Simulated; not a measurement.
Sensitivity of a calculation on a (110) slab of Re (cut from a parent of space group no. 194; 16 atoms in the cell) to its settings

```xyz
16
Lattice="4.3828 0.0000 0.0000 0.0000 4.6925 0.0000 0.0000 0.0000 25.6787" Properties=species:S:1:pos:R:3 pbc="T T T"
Re     3.2871     1.0702     8.0000
Re     1.0957     2.6344     8.0000
Re     3.2871     3.4165     9.3827
Re     1.0957     0.2881     9.3827
Re     3.2871     1.0702    10.7654
Re     1.0957     2.6344    10.7654
Re     3.2871     3.4165    12.1480
Re     1.0957     0.2881    12.1480
Re     3.2871     1.0702    13.5307
Re     1.0957     2.6344    13.5307
Re     3.2871     3.4165    14.9134
Re     1.0957     0.2881    14.9134
Re     3.2871     1.0702    16.2960
Re     1.0957     2.6344    16.2960
Re     3.2871     3.4165    17.6787
Re     1.0957     0.2881    17.6787
```

Base run A: revPBE, PAW files made with PBE, self-consistent single point.

Its settings: basis.ecutwfc = 420 eV; kpoints.mp_grid.grid = 5 5 1; hamiltonian.xc = revpbe; hamiltonian.pseudopotentials = {kind: paw} (the program's default PAW files); scf.occupations.method = methfessel_paxton; scf.occupations.width = 0.136 eV; efield.axis = 3; efield.dipole_correction = true.

The starting cell comes from a database of computed structures (which also holds hypothetical and non-ambient phases and stackings), without a prior relaxation at this level. The slab is cut from that crystal, and its faces are unrelaxed. Its lattice was rescaled in the plane by a random factor within 2.5 % of one. Spin polarisation is off. In the base run, forces exceed 1 eV/Å.

ΔF is the free energy per atom less that of run A. A dash stands where there is no value to compare (another energy zero or no entropy term, no result, no spin, no clean gap, or a mesh too coarse for one). Total energies depend on the potentials, the functional and any Hubbard or dispersion term, so they are compared only between runs that share all of them.

```csv
run,change,ΔF (meV/atom),largest force (eV/Å),k-points
A,base,0.00,1.669,9
B,scf.occupations.width: 0.136 eV → 0.05 eV,-0.15,1.660,9
C,kpoints.mp_grid.grid: 5 5 1 → 15 14 1,6.9,1.748,64
D,scf.occupations.method: methfessel_paxton → gaussian; scf.occupations.width: 0.136 eV → 0.2 eV,-9.7,1.682,9
E,hamiltonian.xc: revpbe → rpbe [RPBE],–,1.678,9
F,crystal.symmetry.detect: default → false,0.00,1.669,13
G,scf.mixing.algorithm: default (the program chose MSR1) → anderson; scf.mixing.ndim: default → 2,0.00,1.669,9
```

Run E against A: The largest force moves little (1.669 to 1.678 eV/Å).

Run D against A: The free energy falls by 9.7 meV/atom and the largest force goes from 1.669 to 1.682 eV/Å.

Keys are those of the program.
